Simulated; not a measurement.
Consider this model of liquid or glassy (it is in mid-quench) Si28O28C14. The frame is taken from the quench, at a set temperature of 2392 K (mean kinetic temperature of the ramp that ends there 2656 K), run with the CHGNet potential and a short-range wall. O atoms were pushed apart under 1.9 Å during the dynamics, to hinder bonds among them. The volume is set by the preparation, not predicted. It is a model cell: composition and starting density were chosen by hand, and all elements were melted together. Levels lie close to the Fermi energy in this frame, and no moments were tried. The stretch lasted under a few ps.

```
CELL_PARAMETERS angstrom
     10.28280     0.00000     0.00000
      0.00000    10.28280     0.00000
      0.00000     0.00000    10.28280
ATOMIC_POSITIONS crystal
  Si 0.86584 0.36980 0.19012
  Si 0.38473 0.25324 0.53393
  Si 0.29357 0.24300 0.98179
  Si 0.54995 0.84051 0.29253
  Si 0.78382 0.10813 0.32849
  Si 0.52034 0.75003 0.98422
  Si 0.14321 0.44261 0.13076
  Si 0.49389 0.86326 0.57054
  Si 0.47488 0.43651 0.20408
  Si 0.23778 0.33813 0.80203
  Si 0.20232 0.75529 0.96245
  Si 0.95438 0.58603 0.92901
  Si 0.91763 0.97469 0.61279
  Si 0.38043 0.70395 0.20075
  Si 0.92873 0.50440 0.65289
  Si 0.65707 0.52476 0.61658
  Si 0.05125 0.24324 0.62964
  Si 0.22503 0.94015 0.72036
  Si 0.65088 0.34404 0.38385
  Si 0.93583 0.72657 0.46557
  Si 0.66330 0.18379 0.98739
  Si 0.13259 0.04254 0.10987
  Si 0.68676 0.67519 0.38407
  Si 0.23783 0.66151 0.42537
  Si 0.69056 0.80500 0.76027
  Si 0.55302 0.02476 0.16771
  Si 0.29190 0.10929 0.28226
  Si 0.51650 0.48666 0.87529
  O  0.47130 0.84395 0.10492
  O  0.08565 0.44768 0.93846
  O  0.09243 0.73039 0.42076
  O  0.83287 0.63965 0.11912
  O  0.13914 0.90782 0.02351
  O  0.97813 0.67677 0.62362
  O  0.82955 0.61665 0.36888
  O  0.51685 0.11675 0.03959
  O  0.82946 0.34007 0.33043
  O  0.71624 0.67904 0.58812
  O  0.80992 0.90109 0.69611
  O  0.93816 0.12745 0.58858
  O  0.16422 0.14773 0.00336
  O  0.55389 0.60191 0.01118
  O  0.80395 0.44372 0.58836
  O  0.33024 0.93171 0.61539
  O  0.31682 0.67351 0.04521
  O  0.04994 0.71634 0.93225
  O  0.23516 0.59738 0.25989
  O  0.88914 0.50103 0.81917
  O  0.03733 0.40463 0.56437
  O  0.01570 0.37610 0.21642
  O  0.28583 0.82803 0.83293
  O  0.43096 0.03184 0.29523
  O  0.05633 0.90280 0.70122
  O  0.54920 0.22442 0.48724
  O  0.09934 0.24698 0.77262
  O  0.44048 0.80840 0.42919
  C  0.30885 0.31756 0.15025
  C  0.57229 0.54418 0.42964
  C  0.76615 0.16256 0.15127
  C  0.72504 0.30720 0.10916
  C  0.61862 0.34225 0.20420
  C  0.68719 0.96547 0.27695
  C  0.37947 0.37443 0.39772
  C  0.75963 0.93734 0.39269
  C  0.42694 0.34335 0.72007
  C  0.83947 0.53701 0.05230
  C  0.46886 0.46442 0.38329
  C  0.51981 0.43550 0.71380
  C  0.86718 0.89187 0.46176
  C  0.30164 0.30936 0.28480
```

The numbers are results of PBE, scalar-relativistic without spin-orbit coupling (plane waves to 420 eV, PAW), not measurements. Sampling: the zone centre alone; Fermi-Dirac width 0.1 eV; no spin polarisation. One k-point is coarse where levels lie close to the Fermi energy, as here: forces can move by some tenths of an eV/Å on a denser mesh.

**Question.** What static pressure (without the ions' kinetic part) does the frame have on this sampling and cutoff?

**Answer.** -0.06 GPa

**Question.** Give the DFT forces beside those of the CHGNet potential, and the mean absolute difference of the components.

**Answer.** 
```
atom     Fx     Fy     Fz  Fx CHGNet  Fy CHGNet  Fz CHGNet
----  -----  -----  -----  ---------  ---------  ---------
Si1   -0.97   1.65  -4.00      -0.63       2.53      -3.94
Si2    1.88   0.33   0.78       2.83       0.27       0.73
Si3    1.02  -0.25   1.98       0.19      -0.45       1.20
Si4    0.16  -4.15   3.41      -0.17      -1.73       1.91
Si5   -0.01   3.02  -1.07       0.02       0.87      -1.10
Si6    0.45   1.92  -3.82       0.56       1.03      -2.90
Si7   -0.11  -0.23  -1.24      -0.78      -0.84      -1.55
Si8   -1.98   1.18   1.16      -1.67       1.03       1.53
Si9   -0.54   0.68  -2.38      -0.87       0.36      -0.59
Si10   1.23   1.64  -0.74       0.38       1.44       0.43
Si11  -0.27   4.84  -0.97      -0.35       3.58      -0.67
Si12   4.58  -2.67   0.33       3.84      -1.81       0.56
Si13   2.98  -2.40   0.79       2.53      -2.61       0.42
Si14  -2.27  -3.43   0.62      -2.23      -1.92       0.29
Si15   2.96   2.33   0.13       2.72       2.63       0.76
Si16  -1.29  -1.12  -3.38      -0.44      -0.36      -2.19
Si17  -0.13   0.60  -4.33      -0.91       0.86      -4.08
Si18  -3.99  -1.02   3.07      -3.78      -1.49       3.38
Si19   0.49  -0.97  -0.23       0.29      -1.05      -0.10
Si20   1.03  -1.59   0.67       0.59      -1.33       0.40
Si21   1.50  -0.18  -1.34       0.67      -0.72      -0.23
Si22  -1.27  -2.26   1.33      -0.05      -2.12       0.39
Si23  -2.46  -0.24   0.64      -0.72       0.03       1.21
Si24  -0.89  -0.89  -0.82      -1.69      -0.72      -1.41
Si25   1.19   0.17  -1.92       0.61       0.27      -1.54
Si26   0.69   1.89   0.46      -0.61       0.46       1.02
Si27  -1.21   2.00   1.20      -0.88       0.52       0.51
Si28  -1.17  -1.21   4.07       0.13       0.37       2.11
O29    0.24   2.68   0.68       0.20       1.92       0.95
O30   -0.25   2.16   3.06       0.66       1.32       3.31
O31   -1.19   0.26  -0.84      -0.04      -0.03      -0.75
O32   -1.34  -0.23  -0.15      -0.47      -2.49      -1.53
O33    1.62  -1.72   1.10       1.27      -0.73       1.33
O34   -2.08  -4.16  -0.95      -2.11      -4.00      -0.94
O35    3.55   1.71   1.25       2.79       1.83       1.14
O36   -1.11  -0.73   1.16       0.61      -0.09       0.37
O37   -2.53   0.11   6.73      -2.94      -0.73       6.59
O38   -1.41  -0.11   1.08      -1.55       0.12       1.13
O39   -2.53   0.13   2.60      -2.10       0.00       2.48
O40    0.76   2.42   0.89       0.75       2.18       0.98
O41    0.73   1.50  -1.35       0.17       1.32      -0.84
O42    0.94  -1.82  -0.31       0.57      -1.66      -0.95
O43   -3.64   0.09   0.58      -3.80      -0.26      -0.07
O44    3.97  -0.86  -2.93       3.02      -0.57      -2.86
O45   -1.53   1.13  -1.05      -1.28       0.91      -0.91
O46   -0.79  -2.05  -0.34      -0.42      -1.95      -0.30
O47    0.25   0.79   0.44       1.43       1.49       1.17
O48   -0.29   0.06  -5.70      -0.24      -0.02      -4.73
O49   -0.71  -1.19   2.89      -0.77      -1.21       2.51
O50    4.57   0.74  -1.80       4.15       0.61      -1.83
O51   -1.81  -0.93   0.88      -1.63      -0.48       0.33
O52    2.06  -0.46  -2.18       0.76       0.30      -1.33
O53    0.89   2.17  -1.58       1.74       2.44      -1.28
O54    1.21   1.04  -0.43       0.56       1.13      -0.60
O55    0.30   0.04   1.74       0.80      -0.19       1.40
O56    1.34   1.07   0.28       1.01       0.72      -1.33
C57    0.22   3.27  -0.86      -0.30       2.68      -0.60
C58    1.05  -3.58   1.90       0.63      -2.26       1.87
C59    0.03   0.34  -0.69      -0.49       0.56      -1.76
C60   -2.96  -2.34   1.71      -1.87      -2.04       1.99
C61    0.46   0.70  -0.75       0.84      -0.12      -1.27
C62   -1.89  -2.50   0.29      -0.33      -2.00       0.08
C63   -4.01  -2.88  -0.57      -4.03      -2.67      -0.22
C64    1.34  -0.04  -1.03       0.85       0.52       0.48
C65   -2.95  -1.36  -1.45      -3.21      -1.71      -1.74
C66    1.24   1.84   3.77       0.28       2.63       3.66
C67    0.73   3.37  -1.52       1.53       2.55      -1.37
C68    3.25   2.40  -2.55       2.69       2.08      -1.11
C69   -0.22  -0.40  -1.10      -0.20       0.42      -1.81
C70    0.91  -2.32   2.71       0.92      -1.57       1.80
```
(forces in eV/Å)
Mean absolute difference 0.554 eV/Å against an r.m.s. DFT component of 1.96 eV/Å.
